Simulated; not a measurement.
# Pressure series in HfO2

Take HfO$_{2}$ in the fluorite structure (space group Fm-3m, No. 225; a = 5.044 Å) as the base.

Cell and atoms are relaxed at each pressure.

Method: PBEsol, spin-orbit coupling left out.

Candidates:
(a) pressure 15 GPa
(b) pressure 0.9 GPa
(c) pressure 22.5 GPa

Before the change:

- Band gap: 3.69 eV

Q: Order them by band gap, highest first.

A: (c) pressure 22.5 GPa (3.85 eV), (a) pressure 15 GPa (3.80 eV), (b) pressure 0.9 GPa (3.70 eV)

With Hf present, leaving out spin-orbit coupling can change the band edges. Load acts through the strain it causes; cell and atoms are relaxed under it. Whether these cells are dynamically stable was not tested. Competing high-pressure phases were not computed. This is not the structure that HfO2 has at room temperature and ambient pressure.
